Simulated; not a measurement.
A self-consistent single point of BaSrI4 (R-3m, 6 atoms in the cell) with the unnamed code

Computed with PBEsol, PAW files made with PBE (plane waves; the unnamed code).

The input file:

Unnamed-code input:
```yaml
# BaSrI4
crystal:
  lattice:
    - [2.935010, 1.694529, 9.363820]
    - [-2.935010, 1.694529, 9.363820]
    - [0.000000, -3.389058, 9.363820]
  atoms:
    - { symbol: Ba, position: [0.000000, 0.000000, 0.000000] }
    - { symbol: Sr, position: [0.500000, 0.500000, 0.500000] }
    - { symbol: I, position: [0.622803, 0.622803, 0.622803] }
    - { symbol: I, position: [0.377197, 0.377197, 0.377197] }
    - { symbol: I, position: [0.870907, 0.870907, 0.870907] }
    - { symbol: I, position: [0.129093, 0.129093, 0.129093] }
basis:
  ecutwfc: 420.0 eV
kpoints:
  mp_grid: { grid: [3, 3, 3] }
hamiltonian:
  xc: pbesol
  pseudopotentials: { paw: { folder: ./paw }, kind: paw }
scf:
  occupations: { method: fixed }
output:
  forces: true
  eigenvalues: true
  stress: true
```

Output, abridged:

```
WARN dft: RAYON_NUM_THREADS=1 ignored (pool sized by the plan → 1); use --threads N
basis.fft_grid_basis auto: the FFT boxes are laid along the combinations [[1, 0, -1], [0, 1, -1], [0, 0, 1]] of the cell's own vectors, 5.870, 5.870 and 9.958 …
Pseudopotentials: kind: paw
Pseudopotential: Ba, paw, valence charge 10
Pseudopotential: Sr, paw, valence charge 10
Pseudopotential: I, paw, valence charge 17
Crystal: 6 atoms, lattice volume = 279.423 Å³
Basis set: ecut = 420 eV, 5455 PW (Γ), FFT grids on a1−a3, a2−a3, a3, exchange–correlation on 80×80×144 points (8 copies of the dense FFT grid, shifted against one another)
Bands: 53, of which v1, the nominal top of the filled ones, is band 44 counted from 1 (43 counted from 0)
Symmetry: 12 space group operations
Space group: R-3m (ITA 166), of the structure as read, at distance tolerance 6.5e-5 Å
k-points: 6 of 27
PAW frozen core: Ba, regenerated for the run's functional, and the local potential with it
PAW frozen core: Sr, regenerated for the run's functional, and the local potential with it
PAW frozen core: I, regenerated for the run's functional, and the local potential with it
Initial density: superposition of atomic densities (chi_scale 0.1, normalization cell, long waves kept (reshape's long-wave potential 0.04 eV rms))
Initial wavefunctions: pseudopotential atomic-orbital guess
Eigensolver: davidson
Functional: x = pbesol(κ = 0.804, μ = 0.12345679012345678), c = pbesol(β = 0.046)
SCF iter   1: F=—  HF=-39098.315054 eV  |F-HF|=—  |Δ(HF+E_count)|=         —  Δρ=3.59e-2  dr2=1.03e1  ethr=3.10e-3  ⟨swp⟩=8.0  Hψ=1278  notcnv=0  defer=41
all-band conjugate gradients solve this SCF's bands
preconditioner: auto → Resta (q_TF=auto, 2.250 Å⁻¹)
SCF iter   2: F=—  HF=-39095.307657 eV  |F-HF|=—  |Δ(HF+E_count)|=    3.01e0  Δρ=1.34e-2  dr2=1.46e0  ethr=3.10e-3  ⟨swp⟩=4.8  Hψ=742  notcnv=0  defer=38
SCF iter   3: F=—  HF=-39094.848926 eV  |F-HF|=—  |Δ(HF+E_count)|=   4.59e-1  Δρ=4.35e-3  dr2=1.38e-1  ethr=1.65e-3  ⟨swp⟩=5.2  Hψ=537  notcnv=0  defer=39
SCF iter   4: F=—  HF=-39094.842998 eV  |F-HF|=—  |Δ(HF+E_count)|=   5.93e-3  Δρ=1.68e-3  dr2=1.89e-2  ethr=1.57e-4  ⟨swp⟩=5.0  Hψ=623  notcnv=0  defer=38
SCF iter   5: F=—  HF=-39094.844310 eV  |F-HF|=—  |Δ(HF+E_count)|=   1.31e-3  Δρ=4.24e-4  dr2=1.40e-3  ethr=2.15e-5  ⟨swp⟩=3.8  Hψ=486  notcnv=0  defer=42
SCF iter   6: F=—  HF=-39094.847118 eV  |F-HF|=—  |Δ(HF+E_count)|=   2.81e-3  Δρ=1.48e-4  dr2=1.77e-4  ethr=1.59e-6  ⟨swp⟩=4.5  Hψ=567  notcnv=0  defer=41
SCF iter   7: F=—  HF=-39094.847735 eV  |F-HF|=—  |Δ(HF+E_count)|=   6.18e-4  Δρ=4.77e-5  dr2=1.33e-5  ethr=2.01e-7  ⟨swp⟩=3.0  Hψ=588  notcnv=0  defer=41
SCF iter   8: F=—  HF=-39094.847926 eV  |F-HF|=—  |Δ(HF+E_count)|=   1.90e-4  Δρ=1.63e-5  dr2=1.19e-6  ethr=1.51e-8  ⟨swp⟩=2.5  Hψ=594  notcnv=0  defer=41
SCF iter   9: F=—  HF=-39094.847932 eV  |F-HF|=—  |Δ(HF+E_count)|=   6.31e-6  Δρ=4.81e-6  dr2=1.15e-7  ethr=1.35e-9  ⟨swp⟩=2.3  Hψ=567  notcnv=0  defer=41
SCF iter  10: F=-39094.847933 eV  HF=-39094.847933 eV  |F-HF|=3.07e-8  |Δ(HF+E_count)|=   7.96e-7  Δρ=1.30e-6  dr2=5.81e-9  ethr=1.14e-10  ⟨swp⟩=22.3  Hψ=2300  notcnv=0
SCF 1 converged in 10 iterations: F = -39094.847933 eV  dr2 = 5.81e-9
SCF converged after 10 iterations
Free energy (F): -39094.847933 eV
Harris-Foulkes:  -39094.847933 eV  (|F-HF|=3.07e-8)
Internal energy: -39094.847933 eV  (E = F + TS)
E sigma→0 (E₀):  -39094.847933 eV
Fermi energy:    4.136934 eV
--- Per-component energies (eV) ---
  E_band       = -1778.456214
  E_kinetic    = 1025.718596
  E_local      = -10680.796528  (includes V_loc(G=0)·N_el)
  E_nonlocal   = 801.678887
  E_hartree    = 4604.242768
  E_xc         = -797.334075
  E_vxc        = -724.859646  (∫ρ·V_xc dr)
  E_paw        = -26569.246014  (= ΣΔE_a)
  E_vpaw       = -1408.673410  (= ΣTr[D̂ρ^β])
  E_aug_tail   = -0.009924  (compensation charges beyond the density's cutoff)
  E_ewald      = -7481.035970
  E_core_change = 1.934329  (= ΣΔE_core)
  E_smearing   = -0.000000  (= −TS)
  E_closure    = -0.000000  (closes the sum)
  Σ components = -39094.847933   (vs F -39094.847933, Δ=0.00e0)
--- Forces (eV/Å), atoms counted from 1 ---
  atom   1  Ba    -0.00000000     0.00000000     0.00000000
  atom   2  Sr     0.00000000    -0.00000000     0.00000000
  atom   3  I     -0.00000000    -0.00000000    -0.00684845
  atom   4  I      0.00000000     0.00000000     0.00684845
  atom   5  I      0.00000000     0.00000000     0.05547472
  atom   6  I     -0.00000000    -0.00000000    -0.05547472
  max |Σ_I F_I| component: 2.89e-18 eV/Å
--- Stress (GPa, compression-positive) ---
       -1.535838       0.000000      -0.000000
        0.000000      -1.535838       0.000000
       -0.000000       0.000000      -1.490899
  P = ⅓ Tr σ = -1.5209 GPa (-15.209 kbar)
  The stress holds the Pulay correction. Without it, at fixed plane waves, as pw.x and ABINIT print it: P = -1.5325 GPa
--- Band table (eV; the first three rows and the last of 6) ---
  k-point 0: bands = ["-39.2443", "-39.2442", "-39.2414", "-39.2414", "-39.2412", "-39.2412", "-39.2367", "-39.2367", "-39.2365", "-39.2365", "-39.0748", "-39.0748", "-39.0748", "-39.0748", "-39.0700", "-39.0700", "-39.0696", "-39.0693", "-39.0692", [...]
  k-point 1: bands = ["-39.2443", "-39.2442", "-39.2414", "-39.2414", "-39.2412", "-39.2412", "-39.2367", "-39.2367", "-39.2365", "-39.2365", "-39.0749", "-39.0749", "-39.0747", "-39.0747", "-39.0700", "-39.0699", "-39.0695", "-39.0695", "-39.0693", [...]
  k-point 2: bands = ["-39.2443", "-39.2442", "-39.2414", "-39.2414", "-39.2412", "-39.2412", "-39.2367", "-39.2367", "-39.2365", "-39.2365", "-39.0749", "-39.0749", "-39.0747", "-39.0747", "-39.0700", "-39.0699", "-39.0695", "-39.0695", "-39.0693", [...]
  k-point 5: bands = ["-39.2443", "-39.2442", "-39.2414", "-39.2414", "-39.2412", "-39.2412", "-39.2367", "-39.2367", "-39.2365", "-39.2365", "-39.0749", "-39.0749", "-39.0747", "-39.0747", "-39.0700", "-39.0699", "-39.0695", "-39.0695", "-39.0693", [...]
```

The run converged in 10 iterations.

The starting cell comes from a database of computed structures (which also holds hypothetical and non-ambient phases and stackings), without a prior relaxation at this level. Spin-orbit coupling is off. The unnamed code's pressure includes its estimate of the finite-basis (Pulay) stress. Another mesh or the band path of this cell gives a smaller band gap than the 3×3×3 mesh does, so a gap read from this run's levels is not converged in the mesh.
